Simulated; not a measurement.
O on the 1x1 (111) surface of rock-salt TiN (cut with top plane Ti), one in a 1x1 cell, energies for each (7.8 Å²). Energies are against ½ O2(g), without zero-point or thermal terms; each row is named by its start.

Host crystal: rock-salt TiN, a metal or without a clear band gap (PBE).

Level of theory: PBE (plane waves to 420 eV, PAW).

Model: 8-atom slab, 7.2 Å thick at the start under the adsorbate (thin: gaps and levels are the slab's own), 10x10x1 mesh, Fermi-Dirac 0.1 eV, dipole correction, 3 atoms held, the rest relaxed; each run with such symmetry as its start has; spin only in the run from top Ti, whose moment lies partly on the bare Ti at the slab's bottom (the other three runs, marked –, are without spin), no spin-orbit, no U, no dispersion correction.

A negative adsorption energy means that the adsorbate is more stable on the surface than in its reference. Starts that drift may end in the same place. Heights count from the host atoms within 0.3 Å of the top one.

```json
[
 {"starting site": "top Ti", "E_ads (eV)": "-2.57", "height (Å)": "1.62", "nearest host atom (Å)": "Ti 1.62", "bonded to": "Ti", "Δ work function (eV)": "4.10", "lateral drift (Å)": "0.0", "moment (μB)": "0.6"},
 {"starting site": "over N at depth 1.1 Å", "E_ads (eV)": "-4.50", "height (Å)": "1.00", "nearest host atom (Å)": "Ti 2.00", "bonded to": "3 Ti", "Δ work function (eV)": "1.93", "lateral drift (Å)": "0.0", "moment (μB)": "–"},
 {"starting site": "hollow Ti-Ti-Ti over Ti at depth 2.3 Å", "E_ads (eV)": "-5.07", "height (Å)": "0.94", "nearest host atom (Å)": "Ti 1.97", "bonded to": "3 Ti", "Δ work function (eV)": "1.08", "lateral drift (Å)": "0.0", "moment (μB)": "–"},
 {"starting site": "bridge Ti-Ti (span 3.0 Å)", "E_ads (eV)": "-5.07", "height (Å)": "0.94", "nearest host atom (Å)": "Ti 1.97", "bonded to": "3 Ti", "Δ work function (eV)": "1.06", "lateral drift (Å)": "0.9", "moment (μB)": "–"}
]
```
